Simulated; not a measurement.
**Worked example: self-consistent single point of a (001) slab of Cd (cut from a parent of space group no. 194; 4 atoms in the cell) in the unnamed code**

Method of the run: PBE (plane waves, PAW; the unnamed code).

The input file:

Unnamed-code input:
```yaml
crystal:
  lattice:
    - [2.971060, 0.000000, 0.000000]
    - [-1.485530, 2.573013, 0.000000]
    - [0.000000, 0.000000, 22.404720]
  atoms:
    - { symbol: Cd, position: [0.666667, 0.333333, 0.437480] }
    - { symbol: Cd, position: [0.333333, 0.666667, 0.312434] }
    - { symbol: Cd, position: [0.666667, 0.333333, 0.687566] }
    - { symbol: Cd, position: [0.333333, 0.666667, 0.562520] }
basis:
  ecutwfc: 30.9 Ry
kpoints:
  mp_grid:
    grid: [12, 12, 1]
hamiltonian:
  xc: pbe
  pseudopotentials:
    kind: paw
scf:
  occupations:
    method: gaussian
    width: 0.0073 Ry
output:
  forces: true
  eigenvalues: true
  stress: true
```

The program printed (abridged):

```
WARN the atoms were moved onto the symmetric positions of the space group found under crystal.symmetry.tolerance 1.0e-5 (fractional …
WARN dft: RAYON_NUM_THREADS=1 ignored (pool sized by the plan → 1); use --threads N
Pseudopotentials: kind: paw
Pseudopotential: Cd, paw, valence charge 20
Crystal: 4 atoms, lattice volume = 171.275 Å³
Basis set: ecut = 420.4159175005146 eV, 3279 PW (Γ), exchange–correlation on 40×40×300 points (8 copies of the dense FFT grid, shifted against one another)
Bands: 48, of which v1, the nominal top of the filled ones, is band 40 counted from 1 (39 counted from 0)
Symmetry: 12 space group operations
Space group: P-3m1 (ITA 164), of the structure as read, at distance tolerance 5.6e-5 Å
k-points: 19 of 144
Initial density: superposition of atomic densities (neutral atoms: chi_scale 0, normalization atom), corrected by the library's trained network
Initial wavefunctions: pseudopotential atomic-orbital guess
Eigensolver: davidson
Functional: x = pbe(κ = 0.804, μ = 0.2195149727645171), c = pbe(β = 0.06672455060314922)
SCF iter   1: F=—  HF=-33017.613608 eV  |F-HF|=—  |Δ(HF+E_count)|=         —  Δρ=1.48e-3  dr2=2.15e-2  ethr=1.77e-3  ⟨swp⟩=8.8  Hψ=3774  notcnv=0  defer=5
all-band conjugate gradients solve this SCF's bands
preconditioner: auto → LDOS
SCF iter   2: F=—  HF=-33017.611900 eV  |F-HF|=—  |Δ(HF+E_count)|=   1.71e-3  Δρ=1.60e-3  dr2=4.69e-3  ethr=2.69e-5  ⟨swp⟩=2.1  Hψ=1602  notcnv=0  defer=27
SCF iter   3: F=—  HF=-33017.610577 eV  |F-HF|=—  |Δ(HF+E_count)|=   1.32e-3  Δρ=5.35e-4  dr2=1.70e-3  ethr=5.86e-6  ⟨swp⟩=2.2  Hψ=1408  notcnv=0  defer=27
SCF iter   4: F=—  HF=-33017.610379 eV  |F-HF|=—  |Δ(HF+E_count)|=   1.98e-4  Δρ=1.94e-4  dr2=2.37e-4  ethr=2.13e-6  ⟨swp⟩=2.7  Hψ=1298  notcnv=0  defer=27
SCF iter   5: F=—  HF=-33017.610356 eV  |F-HF|=—  |Δ(HF+E_count)|=   2.28e-5  Δρ=4.45e-5  dr2=7.36e-6  ethr=2.96e-7  ⟨swp⟩=2.0  Hψ=1299  notcnv=0  defer=27
SCF iter   6: F=—  HF=-33017.610367 eV  |F-HF|=—  |Δ(HF+E_count)|=   1.11e-5  Δρ=1.79e-5  dr2=4.86e-7  ethr=9.20e-9  ⟨swp⟩=2.1  Hψ=1338  notcnv=0  defer=26
SCF iter   7: F=—  HF=-33017.610368 eV  |F-HF|=—  |Δ(HF+E_count)|=   7.67e-7  Δρ=1.07e-5  dr2=3.82e-7  ethr=1.25e-10  ⟨swp⟩=12.2  Hψ=4439  notcnv=0
SCF iter   8: F=-33017.610368 eV  HF=-33017.610368 eV  |F-HF|=4.44e-9  |Δ(HF+E_count)|=   2.60e-8  Δρ=2.11e-6  dr2=6.35e-9  ethr=1.25e-10  ⟨swp⟩=4.7  Hψ=3619  notcnv=0
SCF 1 converged in 8 iterations: F = -33017.610368 eV  dr2 = 6.35e-9
SCF converged after 8 iterations
Free energy (F): -33017.610368 eV
Harris-Foulkes:  -33017.610368 eV  (|F-HF|=4.44e-9)
Internal energy: -33017.604579 eV  (E = F + TS)
E sigma→0 (E₀):  -33017.607474 eV
Entropy (-TS):   -0.005789 eV (-1.447 meV/atom)
Fermi energy:    5.637975 eV
--- Per-component energies (eV) ---
  E_band       = -2309.308676
  E_kinetic    = 2019.048714
  E_local      = -86053.734364  (includes V_loc(G=0)·N_el)
  E_nonlocal   = 127.696394
  E_hartree    = 42319.181956
  E_xc         = -708.585434
  E_vxc        = -888.760895  (∫ρ·V_xc dr)
  E_paw        = -16327.478120  (= ΣΔE_a)
  E_vpaw       = -2151.932624  (= ΣTr[D̂ρ^β])
  E_aug_tail   = 0.000057  (compensation charges beyond the density's cutoff)
  E_ewald      = 25606.266217
  E_smearing   = -0.005789  (= −TS)
  E_closure    = -0.000000  (closes the sum)
  Σ components = -33017.610368   (vs F -33017.610368, Δ=0.00e0)
--- Forces (eV/Å), atoms counted from 1 ---
  atom   1  Cd    -0.00000000    -0.00000000    -0.01258764
  atom   2  Cd     0.00000000     0.00000000    -0.13341919
  atom   3  Cd     0.00000000    -0.00000000     0.13341919
  atom   4  Cd    -0.00000000     0.00000000     0.01258764
  max |Σ_I F_I| component: 3.70e-17 eV/Å
--- Stress (GPa, compression-positive) ---
        0.754043       0.000000       0.000000
        0.000000       0.754043      -0.000000
        0.000000      -0.000000       1.081393
  P = ⅓ Tr σ = 0.8632 GPa (8.632 kbar)
  The stress holds the Pulay correction. Without it, at fixed plane waves, as pw.x and ABINIT print it: P = 0.8299 GPa
--- Band table (eV; the first three rows and the last of 19) ---
  k-point 0: bands = ["-97.6205", "-97.6199", "-97.5010", "-97.5010", "-58.6765", "-58.6665", "-58.6403", "-58.6403", "-58.6392", "-58.6392", "-58.5595", "-58.5595", "-58.5172", "-58.5172", "-58.5172", "-58.5172", "-4.3619", "-4.2496", "-4.1247", [...]
  k-point 1: bands = ["-97.6202", "-97.6196", "-97.5008", "-97.5008", "-58.6760", "-58.6663", "-58.6439", "-58.6428", "-58.6412", "-58.6401", "-58.5592", "-58.5591", "-58.5208", "-58.5208", "-58.5181", "-58.5181", "-4.2902", "-4.1779", "-4.0531", [...]
  k-point 2: bands = ["-97.6194", "-97.6189", "-97.5000", "-97.5000", "-58.6745", "-58.6657", "-58.6536", "-58.6526", "-58.6439", "-58.6426", "-58.5581", "-58.5581", "-58.5306", "-58.5306", "-58.5207", "-58.5207", "-4.1713", "-4.0652", "-3.9413", [...]
  k-point 18: bands = ["-97.6154", "-97.6154", "-97.4963", "-97.4963", "-58.6789", "-58.6783", "-58.6783", "-58.6768", "-58.6645", "-58.6645", "-58.5553", "-58.5552", "-58.5552", "-58.5552", "-58.5533", "-58.5533", "-3.9692", "-3.8623", "-3.8623", [...]
```

The run converged in 8 iterations.

The starting cell has typed, rounded lattice constants, without a prior relaxation at this level. The slab is cut from that crystal, and its faces are unrelaxed. Its lattice was rescaled by up to half a per cent.
